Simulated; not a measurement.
SnS2 (model structure, started from the 2H-MoS2 type, P6₃/mmc, No. 194, 6 atoms in the cell): properties by level of theory

| level (code) | equilibrium lattice constant a (Å) | c axis length (Å) | enthalpy of formation (eV/atom) |
|---|---|---|---|
| PBE | 3.616 | 14.040 | -0.115 |
| PBEsol | 3.574 | 12.050 | -0.145 |
| PBE-D3(BJ) | 3.589 | 11.886 | -0.168 |

The program's density-functional and Hartree–Fock values are scalar-relativistic unless marked +SOC, with PAW data made under PBE.

The computed numbers hold no vibrational or temperature effects.

A model structure was made by putting elements into a prototype or built by hand; it is no filed structure, need not be a known phase, and can be a saddle point held by its symmetry.

The program is an electronic-structure code.
